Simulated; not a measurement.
SiO2, pressure series

Consider SiO$_{2}$ (space group P3_121, No. 152).

```
SiO2
1.0
    4.94935     0.00000     0.00000
   -2.47468     4.28627     0.00000
    0.00000     0.00000     5.44191
Si O
3 6
Direct
  0.47048   0.00000   0.83333
  0.00000   0.47048   0.16667
  0.52952   0.52952   0.50000
  0.41256   0.26669   0.71428
  0.73331   0.14588   0.04761
  0.85412   0.58744   0.38094
  0.14588   0.73331   0.95239
  0.26669   0.41256   0.28572
  0.58744   0.85412   0.61906
```

Cell and atoms are relaxed at each pressure.

Computed with PBEsol, PAW, 420 eV (scalar-relativistic without spin-orbit coupling).

Notes on the quantities. enthalpy: H = E + PV relative to the base's energy.

| change | gap character | volume per atom | band gap | enthalpy |
|---|---|---|---|---|
| base | indirect, K → Γ | 12.83 Å³ | 5.72 eV | – |
| pressure −2 GPa | indirect, M → Γ | 13.91 Å³ | 5.50 eV | -0.17 eV/atom |
| pressure −1 GPa | indirect, K → Γ | 13.29 Å³ | 5.64 eV | -0.08 eV/atom |
| pressure 1.8 GPa | indirect, K → Γ | 12.21 Å³ | 5.85 eV | +0.14 eV/atom |
| pressure 4.2 GPa | indirect, K → Γ | 11.61 Å³ | 5.99 eV | +0.32 eV/atom |
| pressure 9 GPa | indirect, M → Γ | 10.77 Å³ | 6.23 eV | +0.65 eV/atom |
| pressure 30 GPa | indirect, M → Γ | 8.84 Å³ | 6.69 eV | +1.92 eV/atom |

Load acts through the strain it causes; cell and atoms are relaxed under it. No phonon test of stability was made. Competing high-pressure phases were not computed.
